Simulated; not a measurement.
Levels about the gap of amorphous Si$_{24}$O$_{50}$Ti (75 atoms in a cell of 1127 Å³, 2.24 g/cm³; zone centre alone, so wide bands show as single levels with stretches between that a denser mesh fills), at the geometry that PBE relaxed, where it gives 0.3 GPa on a denser mesh. The participation number counts the atoms over which a state spreads; weights are charges in smoothed Voronoi cells. The levels come from a single point, so bond lengths are those of that geometry. Method of the levels: PBE, scalar-relativistic without spin-orbit coupling. Sampling: the zone centre alone; Fermi-Dirac width 0.02 eV; no spin polarisation. At PBE the levels at both edges of the gap are localised (band-tail or defect states), and the nearest spread-out levels lie 5.0 eV apart at the zone centre.

Preparation: random packing, a CHGNet melt and quench, and a DFT relaxation. O atoms were pushed apart under 1.9 Å during the dynamics, to hinder bonds among them. The hot cell started wider than the set density and was brought back towards it in steps. It is the lowest in DFT energy of 2 quenches. It is a model cell: composition and starting density were chosen by hand, and all elements were melted together. No dispersion term was used. Its density started from a set value of 2.24 and ended at 2.24 g/cm³. The quench (nominally 400 K/ps over its main leg) was far faster than any real one, so the model tends to hold more defects than a real film. One small periodic cell is one sample of the glass; other quenches scatter about these values. The volume was held where the preparation left it and the shape relaxed, at a PBE pressure of 0.3 GPa.

```csv
"E - E(highest filled), eV",filling,participation number,largest on,weight O,weight Ti,weight Si
-0.94,filled,10.4,"O, 2 neighbours",0.95,0.00,0.04
-0.89,filled,12.7,"O, 2 neighbours",0.95,0.00,0.05
-0.84,filled,10.1,"O, 2 neighbours",0.95,0.00,0.05
-0.63,filled,6.8,"O, 2 neighbours",0.95,0.00,0.05
-0.37,filled,5.6,"O, 2 neighbours",0.95,0.00,0.05
-0.22,filled,5.7,"O, 2 neighbours",0.94,0.00,0.06
0.00,filled,5.4,"O, 2 neighbours",0.95,0.00,0.05
3.07,empty,1.7,"Ti, 4 neighbours",0.21,0.76,0.03
3.35,empty,1.8,"Ti, 4 neighbours",0.24,0.73,0.03
3.84,empty,35.9,"Si, 4 neighbours",0.64,0.02,0.34
4.02,empty,2.1,"Ti, 4 neighbours",0.26,0.68,0.06
4.44,empty,2.2,"Ti, 4 neighbours",0.30,0.66,0.04
4.62,empty,2.5,"Ti, 4 neighbours",0.33,0.61,0.06
5.11,empty,26.6,"Si, 4 neighbours",0.57,0.04,0.40
```

Most localised among these is the empty level at +3.07 eV, on a Ti atom, which has 4 neighbours (O 1.76 Å, O 1.81 Å, O 1.84 Å, O 1.85 Å).
